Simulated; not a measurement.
**Os: response to strain**

Consider Os in the hcp (Mg type) structure (space group P6_3/mmc, No. 194; a = 2.738 Å, c = 4.319 Å; relaxed with 0.1 eV smearing). Axes: x lies along a and z along c of the hexagonal cell.

Strains are applied to the cell and any free atomic positions relax; under biaxial strain the out-of-plane vector relaxes too; under stress the whole cell relaxes.

Computed with r2SCAN, scalar-relativistic without spin-orbit coupling, earlier PAW set.

Notes on the quantities. energy relative to the base: free energy F.

```csv
case,energy relative to the base,volume per atom
base,0 meV/atom,14.03 Å³
"biaxial strain −0.43 %, plane normal [001], relaxed out of plane",–,13.94 Å³
"biaxial strain +2.97 %, plane normal [001], relaxed out of plane",–,14.63 Å³
uniaxial strain ε_yy = −1.02 %,…,13.88 Å³
uniaxial strain ε_yy = +0.66 %,+1.5 meV/atom,14.12 Å³
"uniaxial stress, 1 GPa compression along x",+0.1 meV/atom,14.01 Å³
"uniaxial stress, 2 GPa compression along z",+0.2 meV/atom,14.01 Å³
tensor shear ε_xy = −3.33 %,+53 meV/atom,14.01 Å³
"uniaxial stress, 3 GPa compression along x",+0.6 meV/atom,…
tensor shear ε_xz = −3.95 %,+73 meV/atom,14.00 Å³
```

Task: What belongs in the blanks?

Result: 
- uniaxial strain ε_yy = −1.02 %, energy relative to the base: +3.7 meV/atom
- uniaxial stress, 3 GPa compression along x, volume per atom: 13.99 Å³

Beyond what the load breaks, stability against distortions was not tested. The final runs are not spin-polarised.
